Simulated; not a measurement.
**MgB2: pressure series**

Base system: MgB2 (space group P6/mmm, No. 191; a = 3.063 Å, c = 3.500 Å).

Cell and atoms are relaxed at each pressure.

Method: plane-wave PAW DFT at the PBEsol level (unnamed code 420 eV), no spin-orbit coupling.

```json
[
 {"case": "base", "shortest interatomic distance": "1.769 Å", "density": "2.68 g/cm³"},
 {"case": "pressure −2 GPa", "shortest interatomic distance": "1.775 Å", "density": "2.64 g/cm³"},
 {"case": "pressure −1 GPa", "shortest interatomic distance": "1.772 Å", "density": "2.66 g/cm³"},
 {"case": "pressure 0.3 GPa", "shortest interatomic distance": "1.768 Å", "density": "2.69 g/cm³"},
 {"case": "pressure 0.7 GPa", "shortest interatomic distance": "1.766 Å", "density": "2.69 g/cm³"},
 {"case": "pressure 1.5 GPa", "shortest interatomic distance": "1.764 Å", "density": "2.71 g/cm³"},
 {"case": "pressure 3 GPa", "shortest interatomic distance": "1.760 Å", "density": "2.73 g/cm³"},
 {"case": "pressure 5 GPa", "shortest interatomic distance": "1.754 Å", "density": "2.77 g/cm³"},
 {"case": "pressure 7.5 GPa", "shortest interatomic distance": "1.747 Å", "density": "2.81 g/cm³"},
 {"case": "pressure 10 GPa", "shortest interatomic distance": "1.741 Å", "density": "2.85 g/cm³"}
]
```

Load acts through the strain it causes; cell and atoms are relaxed under it. Whether these cells are dynamically stable was not tested. Competing high-pressure phases were not computed. All final runs are without spin polarisation.
